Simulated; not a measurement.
This concerns the energy of one form of TaN over another. The value is E(A) − E(B), in meV per atom.

A: TaN (rock salt, Fm-3m), 2 atoms in the cell; metallic (partly filled levels) with PBE, k-point mesh 14×14×14 on the run's own vectors.
```
TaN
1.0
    0.00000     2.20814     2.20814
    2.20814     0.00000     2.20814
    2.20814     2.20814     0.00000
Ta N
1 1
Cartesian
  2.20814   2.20814   2.20814
  0.00000   0.00000   0.00000
```

B: TaN (P-62m), 6 atoms in the cell; metallic (partly filled levels) with PBE, k-point mesh 12×12×12 on the run's own vectors.
```
CELL_PARAMETERS angstrom
      0.00000     0.00000     2.92259
      5.22487     0.00000     0.00000
     -2.61243     4.52487     0.00000
ATOMIC_POSITIONS crystal
  Ta 0.00000 0.00000 0.00000
  Ta 0.50000 0.33333 0.66667
  Ta 0.50000 0.66667 0.33333
  N  0.00000 0.39260 0.00000
  N  0.00000 0.60740 0.60740
  N  0.00000 0.00000 0.39260
```

All numbers come from an electronic-structure code, plane waves with PAW, its PAW set soft_1, cutoff 420 eV. The structures are at rest with PBE. Neutral cells; Fermi-Dirac smearing of at most 0.05 eV in the solids, energies taken to zero width. A dispersion term (D3(BJ), or D4 for r2SCAN) was computed beside these levels and is taken off wherever the name lacks it. Space groups of crystals are read within 0.01 Å. Static lattices, no vibrational contributions. No structure search was made; lower ones may exist. The runs are scalar-relativistic, without spin-orbit coupling. No phonons were computed, so the higher form may be unstable once its symmetry is let go.

Problem. Predict the value from PBE.

Solution. 335 meV/atom for A less B, so TaN (P-62m) (B) lies lower.
